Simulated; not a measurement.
Cl on the unreconstructed (001) (indexed on the two-atom tetragonal cell) surface of TiAl (top plane Ti), one in a 1x1 cell, energies for each (8.0 Å²). Energies are against ½ Cl2(g), without zero-point or thermal terms; each row is named by its start.

Level of theory: PBE (plane waves to 420 eV, PAW).

### Question
Which site binds most strongly?
A) bridge Ti-Ti (span 2.8 Å)
B) top Ti
C) hollow Ti-Ti-Ti-Ti over Al at depth 1.9 Å

### Answer
C, hollow Ti-Ti-Ti-Ti over Al at depth 1.9 Å. Adsorption energies: hollow Ti-Ti-Ti-Ti over Al at depth 1.9 Å -2.67 eV; bridge Ti-Ti (span 2.8 Å) -2.46 eV; top Ti -1.83 eV.
